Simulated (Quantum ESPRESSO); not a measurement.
**Worked example: self-consistent single point of Nb (Im-3m, 1 atom in the cell) in Quantum ESPRESSO**

Level of theory: PBE, SSSP 1.1.2 efficiency (PBE) pseudopotentials (plane waves; Quantum ESPRESSO).

Input:

```fortran
&CONTROL
  calculation = 'scf'
  prefix = 'pwscf'
  outdir = './tmp/'
  pseudo_dir = './'
  tprnfor = .true.
  tstress = .true.
/
&SYSTEM
  ibrav = 0
  nat = 1
  ntyp = 1
  ecutwfc = 50
  ecutrho = 400
  occupations = 'smearing'
  smearing = 'cold'
  degauss = 0.0036749
/
&ELECTRONS
  conv_thr = 1.0e-11
  mixing_beta = 0.7
/
ATOMIC_SPECIES
Nb    92.9064  Nb.pbe-spn-kjpaw_psl.0.3.0.UPF
ATOMIC_POSITIONS {angstrom}
Nb    0.0000000000    0.0000000000    0.0000000000
K_POINTS {automatic}
18 18 18  0 0 0
CELL_PARAMETERS {angstrom}
  -1.6722510000     1.6722510000     1.6722510000
   1.6722510000    -1.6722510000     1.6722510000
   1.6722510000     1.6722510000    -1.6722510000
```

Output (repeated stretches shortened):

```
     file Nb.pbe-spn-kjpaw_psl.0.3.0.UPF: wavefunction(s)  4S 4P renormalized
     Message from routine setup:
     using ibrav=0 with symmetry is DISCOURAGED, use correct ibrav instead
     G-vector sticks info
     --------------------
     sticks:   dense  smooth     PW     G-vecs:    dense   smooth      PW
     Sum         905     451    173                17117     6051    1481

     bravais-lattice index     =            0
     lattice parameter (alat)  =       5.4734  a.u.
     unit-cell volume          =     126.2295 (a.u.)^3
     number of atoms/cell      =            1
     number of atomic types    =            1
     number of electrons       =        13.00
     number of Kohn-Sham states=           11
     kinetic-energy cutoff     =      50.0000  Ry
     charge density cutoff     =     400.0000  Ry
     scf convergence threshold =      1.0E-11
     mixing beta               =       0.7000
     number of iterations used =            8  plain     mixing
     Exchange-correlation= SLA  PW   PBX  PBC
                           (   1   4   3   4   0   0   0)

     crystal axes: (cart. coord. in units of alat)
               a(1) = (  -0.577350   0.577350   0.577350 )
               a(2) = (   0.577350  -0.577350   0.577350 )
               a(3) = (   0.577350   0.577350  -0.577350 )

     reciprocal axes: (cart. coord. in units 2 pi/alat)
               b(1) = (  0.000000  0.866025  0.866025 )
               b(2) = (  0.866025  0.000000  0.866025 )
               b(3) = (  0.866025  0.866025  0.000000 )

     ./Nb.pbe-spn-kjpaw_psl.0.3.0.UPF
     Pseudo is Projector augmented-wave + core cor, Zval = 13.0
     Shape of augmentation charge: PSQ
     Using radial grid of 1227 points,  6 beta functions with:
     Q(r) pseudized with 0 coefficients

     atomic species   valence    mass     pseudopotential
     Nb               13.00    92.90640     Nb( 1.00)

     48 Sym. Ops., with inversion, found

   Cartesian axes

     site n.     atom                  positions (alat units)
         1        Nb     tau(   1) = (   0.0000000   0.0000000   0.0000000  )

     number of k points=   195  Marzari-Vanderbilt smearing, width (Ry)=  0.0037

     Number of k-points >= 100: set verbosity='high' to print them.

     Dense  grid:    17117 G-vectors     FFT dimensions: (  36,  36,  36)

     Smooth grid:     6051 G-vectors     FFT dimensions: (  25,  25,  25)

     Initial potential from superposition of free atoms

     starting charge      12.9979, renormalised to      13.0000

     Self-consistent Calculation

     iteration #  1     ecut=    50.00 Ry     beta= 0.70
     Davidson diagonalization with overlap
     ethr =  1.00E-02,  avg # of iterations =  3.5

     Threshold (ethr) on eigenvalues was too large:
     Diagonalizing with lowered threshold

     Davidson diagonalization with overlap
     ethr =  7.08E-04,  avg # of iterations =  1.1

     total energy              =    -334.24340958 Ry
     estimated scf accuracy    <       0.09547104 Ry

     iteration #  2     ecut=    50.00 Ry     beta= 0.70
     Davidson diagonalization with overlap
     ethr =  7.34E-04,  avg # of iterations =  2.0

     total energy              =    -334.26506717 Ry
     estimated scf accuracy    <       0.00667091 Ry

     iteration #  3     ecut=    50.00 Ry     beta= 0.70
     Davidson diagonalization with overlap
     ethr =  5.13E-05,  avg # of iterations =  2.4

     total energy              =    -334.26647521 Ry
     estimated scf accuracy    <       0.00021783 Ry

   [... 6 blocks of this kind left out ...]

     iteration # 10     ecut=    50.00 Ry     beta= 0.70
     Davidson diagonalization with overlap
     ethr =  1.77E-13,  avg # of iterations =  3.9

     total energy              =    -334.26649497 Ry
     estimated scf accuracy    <          4.0E-11 Ry

     iteration # 11     ecut=    50.00 Ry     beta= 0.70
     Davidson diagonalization with overlap
     ethr =  1.77E-13,  avg # of iterations =  2.0

     End of self-consistent calculation

     Number of k-points >= 100: set verbosity='high' to print the bands.

     the Fermi energy is    17.1548 ev

!    total energy              =    -334.26649497 Ry
     estimated scf accuracy    <          1.4E-14 Ry
     smearing contrib. (-TS)   =      -0.00002356 Ry
     internal energy E=F+TS    =    -334.26647140 Ry

     The total energy is F=E-TS. E is the sum of the following terms:
     one-electron contribution =     -15.02563932 Ry
     hartree contribution      =      15.45373158 Ry
     xc contribution           =     -28.89405375 Ry
     ewald contribution        =     -97.31197641 Ry
     one-center paw contrib.   =    -208.48853351 Ry

     convergence has been achieved in  11 iterations

     Forces acting on atoms (cartesian axes, Ry/au):

     atom    1 type  1   force =     0.00000000    0.00000000    0.00000000

     Total force =     0.000000     Total SCF correction =     0.000000

          total   stress  (Ry/bohr**3)                   (kbar)     P=      -51.16
  -0.00034780   0.00000000   0.00000000          -51.16        0.00        0.00
   0.00000000  -0.00034780   0.00000000            0.00      -51.16        0.00
   0.00000000   0.00000000  -0.00034780            0.00        0.00      -51.16

   JOB DONE.
```

The run converged in 11 iterations.

The starting cell comes from a database of computed structures (which also holds hypothetical and non-ambient phases and stackings), without a prior relaxation at this level. Its lattice was rescaled by a random factor within 2.5 % of one. Spin polarisation is off. With a pressure of about -5 GPa the cell is away from its equilibrium volume at this level.

Cost on one core of a shared machine: roughly 50 s.
